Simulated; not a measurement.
PtGe, response to strain

The parent structure is PtGe (space group Pnma, No. 62; a = 5.819 Å, b = 3.757 Å, c = 6.175 Å). Axes: x, y, z lie along a, b, c of the conventional cell.

Strains are applied to the cell and any free atomic positions relax; under biaxial strain the out-of-plane vector relaxes too.

Levels (PAW): PBE (420 eV, spin-orbit coupling left out); r2SCAN (500 eV, spin-orbit coupling left out).

The base cell above is that of PBE; each level relaxes its own structures.

Notes on the quantities. pressure: mean of the normal stresses, compression positive.

| case | pressure, PBE | pressure, r2SCAN |
|---|---|---|
| biaxial strain −2.16 %, plane normal [001], relaxed out of plane | 3.2 GPa | … |
| biaxial strain +1.40 %, plane normal [001], relaxed out of plane | -1.8 GPa | … |
| biaxial strain +1.79 %, plane normal [001], relaxed out of plane | -2.2 GPa | -2.6 GPa |
| uniaxial strain ε_xx = −2.66 % | 4.3 GPa | 4.8 GPa |
| strain tensor (xx, yy, zz, yz, xz, xy) = (−0.29, −0.12, −0.29, +1.31, +0.63, +0.47) % | 1.1 GPa | 1.3 GPa |

**Question.** What belongs in the blanks?

**Answer.** 
- biaxial strain −2.16 %, plane normal [001], relaxed out of plane, pressure, r2SCAN: 3.7 GPa
- biaxial strain +1.40 %, plane normal [001], relaxed out of plane, pressure, r2SCAN: -2.0 GPa

The two levels differ by at most about 0.5 GPa. They put the cases in the same order.

Without a gap, meshes like the base's 8×12×8 leave anisotropic stresses uncertain by several tenths of a GPa, and small strain energies with them. No phonon test of stability was made. The final runs are not spin-polarised.
